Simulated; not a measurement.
Cell and atoms of amorphous Zr41O84 on silicon (001): Atoms 1 to 56 are the crystal's; the lateral cell is the crystal's, and c was relaxed.

```
Zr41O84Si56
1.0
   10.94000     0.00000     0.00000
    0.00000    10.94000     0.00000
    0.00000     0.00000    23.82502
Si Zr O
56 41 84
Cartesian
 10.92862   2.84578   0.39436
  3.29259  10.51408   0.14996
  0.17049   8.10375   0.28385
  2.75319   5.59616   0.21319
  5.44248   2.57760   0.20012
  8.60863  10.74620   0.43209
  5.16069   8.68651   0.16713
  8.62412   5.12234   0.30227
  1.55919   4.08981   1.61582
  4.21813   1.20932   1.63850
  1.59430   9.48909   1.54255
  4.24506   6.86621   1.49006
  6.88271   3.98349   1.48756
  9.70488   1.36025   1.74573
  6.86061   9.64529   1.55074
  9.68749   6.77673   1.61579
  0.21161  10.86492   2.92716
  2.85671   2.64962   2.96612
  0.10377   5.39801   2.97599
  2.89492   8.08967   2.95586
  5.59951  10.92907   3.07448
  8.19386   2.64897   2.99999
  5.57219   5.43013   2.84559
  8.22826   8.19130   2.87096
  1.49264   1.29536   4.32405
  4.22523   4.06109   4.35564
  1.50381   6.73872   4.31377
  4.25833   9.45578   4.32542
  6.90226   1.32838   4.51963
  9.60017   4.02827   4.26141
  6.87608   6.80589   4.20731
  9.67373   9.53745   4.25591
  0.03858   2.65516   5.59257
  2.86168  10.81606   5.61342
  0.12215   8.13817   5.57500
  2.79978   5.38064   5.77205
  5.53651   2.74275   5.90906
  8.33906  10.85433   5.77844
  5.57905   8.06249   5.72123
  8.19751   5.44408   5.52015
  1.44201   3.83900   7.03773
  4.17093   1.11405   7.10870
  1.39538   9.56713   6.94708
  3.96942   6.99155   7.12483
  6.83913   4.37662   7.15983
  9.59104   1.47579   7.08838
  7.17454   9.18742   7.08015
  9.79382   6.58339   6.74789
  0.28762   0.22981   8.23783
  2.16775   1.88089   8.24895
 10.71925   5.00285   8.26782
  2.87949   8.67801   8.56404
  5.86201  10.70596   8.31996
  8.79720   3.54166   8.21545
  5.18680   5.67563   8.62451
  8.56760   7.56636   8.41773
  9.68311   9.93847  10.67866
  4.16164   9.09853  13.40970
  1.46924   4.11613  19.32788
  4.38703   3.50536  11.24172
  0.37671   6.84673  10.37730
  0.91750   9.70609  13.00174
  9.41526   1.39053  13.13710
  1.69782   6.65740  21.72925
  1.66834   9.18807  19.58090
  1.79200   1.00502  21.69084
  3.88724   0.25293  16.15408
  0.54894   5.13330  16.25226
  7.94161   8.26014  16.43999
  0.47052   9.27462  16.62420
  5.57118   3.61378  16.79809
  9.66938   9.71499  21.72407
  4.46347   9.52957  21.41211
  7.25174   9.55239  19.45602
  9.65251   4.44076  21.28223
  3.74127   7.49167  16.56983
  2.40903   6.17943  13.65259
  8.69000   3.43058  18.44021
  8.21890   4.75443  15.19407
 10.67772   4.53245  12.87228
  0.71205   1.53747  16.38768
  7.71525   5.67896  10.58120
  5.63934   5.81818  13.36827
  4.57474   4.53394  21.48880
  9.07800   7.49617  13.17096
  3.88876   0.34843  10.07920
  2.21014   1.89653  13.41679
  0.84914   1.54354  10.52294
  6.15430   8.70964  10.67134
  8.32557   0.95436  16.73500
  4.27261   1.51022  19.42828
  6.05416   1.48710  13.96908
  6.74907   6.88805  21.69613
  6.23801   6.34640  18.26886
  7.19272   1.45431  21.19276
 10.09232   7.09590  18.79576
  7.48584   1.55968  10.34585
  0.63933   4.99095  21.28996
  6.45010   1.73919  23.02872
  5.25060  10.65597  14.26788
  8.31805   3.04019  20.76487
  8.52749  10.81697  20.24296
  2.67117   1.76201  15.43864
  2.34115   8.38611  17.85858
  7.63337  10.22679  10.63170
  4.34399   4.56365   9.52078
  2.37592   8.15755  12.91783
  0.29106   1.35786  14.40122
  2.95739   8.23296  21.04647
  7.67391   3.08791  16.30382
  5.43081   2.70028  20.64536
  4.61803   9.96210  11.46736
  5.47410   1.70481  15.92523
  8.08722   0.93800  14.70879
  5.49719   7.81358  12.46371
  9.17465   3.47116  13.81161
  7.33917   6.36028  16.34952
  7.56363  10.06547  17.44213
  5.53925   8.09072  17.35195
  5.78119   8.35302  20.44804
  5.80122   0.00511  20.44687
  1.18770   5.82523  11.97289
  9.83604   8.29269   9.36918
  1.91267   7.65489   9.54244
  4.41613   2.39563  13.20424
  3.79002   5.04507  12.69655
  6.81745   4.41151  18.20740
  4.28671   3.31663  23.10423
 10.57502   3.38278  19.62040
  9.93222   7.69564  16.80174
  0.62296   2.07738  22.88705
  1.95200   6.55176  15.70096
  9.78359   3.95636  23.53240
  9.55894   4.80066  16.80533
 10.14911  10.78702  16.42078
  5.88511   6.76124   9.74714
  7.65591   6.01796  13.52748
  2.60262  10.82084  13.34784
  4.49048   0.10857  17.98495
 10.77147   9.20165  18.66909
  0.32395   2.71519  12.21560
  9.71962   9.51938   0.01608
  7.53456   1.76003  18.52062
  4.15002   2.89366  18.04913
  9.06479   5.56283  19.73653
  2.74015   2.06640  11.34284
  7.04122   0.96932   8.51038
  7.93946   7.71767  18.60505
  5.55200   5.78134  22.75815
  8.34392   8.35864  21.10755
  3.09510  10.76993  20.39683
  2.40264   2.34314  20.26149
  9.56768   1.18050  10.87648
  1.32326   4.37324  14.29278
  1.46583   6.77689  23.80480
  6.01429   4.40899  14.83729
  9.76184  10.31247  12.77926
  0.53591  10.57847  21.02571
  4.63047   5.61112  17.19234
  8.46892   0.26326  22.64165
  5.96850   5.74614  20.26635
  8.14753   8.56356  14.50886
 10.68337   8.28874  11.79355
  0.11648   8.12915  22.42645
  9.88934   2.14686  17.31070
  7.87616   7.63218  11.41425
  7.40979   1.70520  12.40507
  8.34948   5.71406  22.55864
  5.37430   1.89080  10.48127
  3.51654   9.24882  15.49898
  2.99370   5.22061  20.38981
  0.33007   8.88577  14.66984
  1.29613   3.47270  17.22267
  9.56845   5.66630  11.48958
  4.25686   6.97166  14.51481
  0.66376   7.48262  20.12472
  8.15506   3.50360   9.84699
  6.18881   4.70676  11.62692
  0.70406   5.77283  18.22814
  1.77061  10.92375  17.11237
 10.10319   5.99595  14.34670
```

Computed with PBE, scalar-relativistic without spin-orbit coupling (plane waves to 420 eV, PAW).

The film was packed at random, melted and quenched by ab initio MD while the crystal's atoms were held, annealed with the faces free, and all was then relaxed with DFT. The hot cell started wider than the set density and was brought back towards it in steps. It is a model cell: composition and starting density were chosen by hand. No dispersion term was used.

Bonds are counted up to Si-Si 2.60 Å, Si-Zr 2.93 Å, Si-O 2.12 Å, Zr-Zr 3.41 Å, Zr-O 2.66 Å, O-O 1.58 Å. Two cations that share two anions don't count as bonded, nor two that share one unless they lie closer than Si-Si 2.38 Å, Si-Zr 2.85 Å, Zr-Zr 3.32 Å.

**Question.** Which bonds join crystal and film, and how many per nm² of interface (two interfaces a cell)?

**Answer.** Si-O: 18 (7.5 per nm²), Si-Zr: 6 (2.5 per nm²).

**Question.** Give the coordination and bond lengths of the film's atoms.

**Answer.** 
```json
{
 "Mean coordination of Zr by anions": "5.68 (2 with 3, 2 with 4, 8 with 5, 25 with 6, 3 with 7, 1 with 8); 10 close contacts or bonds to cations besides",
 "Mean coordination of O": "2.99 (12 with 2, 61 with 3, 11 with 4)",
 "Mean Zr-O bond": "2.147 Å (spread 0.119 Å, 233 counted)",
 "Mean Zr-Zr close contact": "3.302 Å (spread 0.005 Å, 2 counted)",
 "Bond angle at Zr": "mean 102.8°, spread 29.3°",
 "Bond angle at O": "mean 115.0°, spread 17.8°"
}
```

**Question.** How many Si atoms have 0, 1, 2, 3 and 4 or more oxygen neighbours?

**Answer.** 0: 45, 1: 5, 2: 5, 3: 1.
